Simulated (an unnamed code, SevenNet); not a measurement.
For LaOF (P4/nmm, No. 129, 6 atoms in the cell; start mp-7100), the machine-learned potential SevenNet-0 (trained on PBE and PBE+U data) gives:

```
Item                              Value
------------------------------  -------
equilibrium lattice constant a  4.097 Å
c axis length                   5.850 Å
```

**Question.** What does r²SCAN in the unnamed code (plane waves, PAW) give for the same quantities?

**Answer.** 
- lattice constant a: 4.077 Å (falls by 0.5 %)
- lattice parameter c: 5.825 Å (drops by 0.4 %)

Changes are worked out from the printed values.

Unless a cell is named, each level is at its own relaxed cell (SevenNet-0 16.37, r²SCAN 16.13 Å³/atom).

Caveats: the relaxation could not lower the start's symmetry, so the cell can be a saddle point above a distorted one (SevenNet-0). The unnamed code's density-functional and Hartree–Fock values are scalar-relativistic unless marked +SOC, with PAW data made under PBE.

A start named mp-… is a Materials Project structure, which need not be a measured phase.

The unnamed code is a program for electronic structure.
